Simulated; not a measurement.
Take MgSe in the rock salt structure (space group Fm-3m, No. 225; a = 5.472 Å) as the base. Axes: x, y, z lie along the cube axes.

Level of theory: Kohn–Sham DFT with the r2SCAN functional, run with PAW and 500 eV plane waves, no spin-orbit coupling.

Strains are applied to the cell and any free atomic positions relax.

One change was made to it. Results:

| quantity | base | after |
|---|---|---|
| smallest direct gap | 3.44 eV | 3.50 eV |
| energy relative to the base (free energy F) | 0 meV/atom | +1.1 meV/atom |
| pressure (mean of the normal stresses, compression positive) | 0.00 GPa | 0.80 GPa |

### Question
What was done to the base?
A. uniaxial strain ε_zz = −4.03 %
B. isotropic strain +5.07 %
C. strain tensor (xx, yy, zz, yz, xz, xy) = (+0.46, −0.82, +0.37, +0.91, −0.34, −0.63) %
D. uniaxial strain ε_zz = −1.15 %
E. isotropic strain +2.47 %

### Answer
D, uniaxial strain ε_zz = −1.15 %. For comparison, the smallest direct gap in the other runs: uniaxial strain ε_zz = −4.03 % gives 3.67 eV; strain tensor (xx, yy, zz, yz, xz, xy) = (+0.46, −0.82, +0.37, +0.91, −0.34, −0.63) % gives 3.34 eV; isotropic strain +2.47 % gives 2.94 eV; isotropic strain +5.07 % gives 2.48 eV.

Stability against distortions was not tested.
